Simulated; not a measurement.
ZnS under load (space group R3m), PBEsol with spin-orbit coupling, rigid bands run with an electronic-structure code. Condition of this run: uniaxial stress along [111] of 2 GPa (compression positive) (the target of the relaxation). Band gap 2.03 eV, N_c = 1.83e18 cm⁻³ and N_v = 2.00e19 cm⁻³ at 300 K, conductivity masses, averaged over directions, of 0.181 mₑ (electrons) and 0.607 mₑ (holes). Under this load holes are much lighter along [111] than across it. Take k_BT = 0.02585 eV.

### Question
What thermal injection velocity √(2k_BT/πm) limits a ballistic channel?

### Answer
1.26e7 cm/s for electrons and 6.91e6 cm/s for holes, a ratio of √(m_h/m_e) = 1.83, for dilute carriers and the averaged masses. For holes the real limit depends strongly on the channel's direction.

### Question
A film of it is 8 nm thick. Estimate the confinement energies in an infinite well.

### Answer
ħ²π²/(2m t²) = 0.376 eV·nm²/(m/mₑ × t²) gives 32.5 meV for electrons and 9.68 meV for holes, so the gap would widen to about 2.07 eV. Finite barriers and nonparabolic bands lower this, and with several valleys or bands the heaviest mass along the normal sets the lowest level, not this average.

### Question
Find the intrinsic carrier density and the intrinsic Fermi level.

### Answer
n_i = √(N_c N_v) exp(−E_g/2k_BT) = 6.05e18 × exp(−39.26) = 5.4e1 cm⁻³. The level lies (k_BT/2) ln(N_v/N_c) = 31 meV from mid-gap (positive towards the conduction band). Each 0.1 eV added to the gap lowers n_i by a factor of 6.9.

Rigid bands with the computed gap, which PBEsol puts well below the measured one, so that the real intrinsic density is far lower; masses take one relaxation time for all states.
